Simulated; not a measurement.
## LaTaO4 (Cmc2₁, No. 36, 12 atoms in the cell; start mp-3998)

These are PBEsol+SOC (PAW) values and carry that method's errors.

Settings: plane-wave cutoff 520 eV, 8×8×6 k mesh (along the axes of the cell as run), Fermi–Dirac smearing 0.01 eV, PAW data made under PBE.

Cell (relaxed with PBEsol):

```
CELL_PARAMETERS angstrom
      1.97043    -7.33127     0.00000
      1.97043     7.33127     0.00000
      0.00000     0.00000     5.60265
ATOMIC_POSITIONS crystal
  La 0.82733 0.17267 0.16729
  La 0.17267 0.82733 0.66729
  Ta 0.58549 0.41451 0.21657
  Ta 0.41451 0.58549 0.71657
  O  0.91244 0.08756 0.75044
  O  0.08756 0.91244 0.25044
  O  0.46895 0.53105 0.06009
  O  0.53105 0.46895 0.56009
  O  0.69965 0.30035 0.42457
  O  0.30035 0.69965 0.92457
  O  0.66467 0.33533 0.94765
  O  0.33533 0.66467 0.44765
```

```json
{
 "band_gap": "3.33 eV (indirect)",
 "smallest_direct_gap_on_the_k_points_sampled": "3.40 eV"
}
```

Computed values are for the static lattice.

The result took around 18 core-minutes (rough).

A start named mp-… is a Materials Project structure, which need not be a measured phase.
